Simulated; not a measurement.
```
CELL_PARAMETERS angstrom
      3.40084     0.00000     0.00000
     -1.70042     2.94522     0.00000
      0.00000     0.00000    24.30260
ATOMIC_POSITIONS crystal
  B  0.00000 0.00000 0.99742
  As 0.00000 0.00000 0.08193
  B  0.33333 0.66667 0.11006
  As 0.33333 0.66667 0.19586
  B  0.66667 0.33333 0.22449
  As 0.66667 0.33333 0.31030
  B  0.00000 0.00000 0.33881
  As 0.00000 0.00000 0.42403
  Ga 0.33333 0.66667 0.47546
  N  0.33333 0.66667 0.55488
  Ga 0.66667 0.33333 0.58081
  N  0.66667 0.33333 0.66100
  Ga 0.00000 0.00000 0.68669
  N  0.00000 0.00000 0.76719
  Ga 0.33333 0.66667 0.79250
  N  0.33333 0.66667 0.87324
  Ga 0.66667 0.33333 0.89801
  N  0.66667 0.33333 0.97907
```

Methods: PBE (plane waves to 420 eV, PAW); r2SCAN (plane waves to 500 eV, PAW); HSE06 (plane waves to 420 eV, PAW). Geometries and values that name no level are of the first. Scalar-relativistic, without spin–orbit coupling; PBE gaps are too small against experiment. Its k-point mesh 9×9×1, Fermi–Dirac width 0.01 eV. HSE06 ran on meshes of its own (9×9×3); its edges and gaps are taken over the mesh and over extra points off it, mostly where PBE has its edges.

### Question
This cell holds two materials in layers. Name them, and give its gap and band alignment.

### Answer
A (111) superlattice of 4 double layers of BAs and 5 of GaN (both in the zinc blende type), in-plane lattice that of BAs; the cell holds B4As4Ga5N5 (GaN held in this type, which need not be the stable form). Offsets are the edge of GaN less that of BAs.
```
Property                                                                                Value
----------------------------------------------------------------------  ---------------------
strain of bulk GaN held on this lattice, in plane and along the normal  +5.74 %, then -2.12 %
PBE gap of the superlattice over the mesh and listed points off it                    0.32 eV
slope of the mean potential energy in BAs                                      -5.6 MV/cm × e
slope of the mean potential energy in GaN                                      +7.3 MV/cm × e
r2SCAN gap of the superlattice over the mesh and listed points off it                 0.33 eV
valence offset, GaN less BAs (PBE)                                                   -0.92 eV
conduction offset, GaN less BAs (PBE)                                                -1.47 eV
alignment (PBE)                                                         type III (broken gap)
valence offset, GaN less BAs (HSE06 edges on the PBE line-up)                        -1.32 eV
conduction offset, GaN less BAs (HSE06 edges on the PBE line-up)                     -1.39 eV
alignment (HSE06 edges on the PBE line-up)                                type II (staggered)
```
